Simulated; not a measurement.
Band offsets of AlAs less Si at a (110) junction, both in the zinc blende type on the lattice of Si, plain interfaces, from a 7/7 superlattice relaxed at PBE. Every level ran on that geometry; hybrids on coarser meshes.

Levels used, each named beside its values: PBE (plane waves to 420 eV, PAW); HSE06 (plane waves to 420 eV, PAW). Geometries and values that name no level are of the first. Spin–orbit coupling is left out; PBE gaps are too small against experiment. Its k-point mesh 6×5×1, Fermi–Dirac width 0.01 eV. HSE06 ran on meshes of its own (5×4×5, 4×3×1); its edges and gaps are taken over the mesh and over extra points off it, mostly where PBE has its edges.

| level | valence offset (eV) | conduction offset (eV) | alignment |
|---|---|---|---|
| PBE | -0.21 | -0.13 | type II |
| HSE06 edges, PBE line-up | ? | ? | ? |
| HSE06 | ? | ? | – |

Some entries are withheld; supply them.


- HSE06 edges, PBE line-up, valence offset (eV): -0.31
- HSE06 edges, PBE line-up, conduction offset (eV): -0.18
- HSE06 edges, PBE line-up, alignment: type II
- HSE06, valence offset (eV): -0.27
- HSE06, conduction offset (eV): -0.14

Against the last row, PBE's valence offset differs by +0.06 eV and its conduction offset by +0.01 eV (PBE less that row).
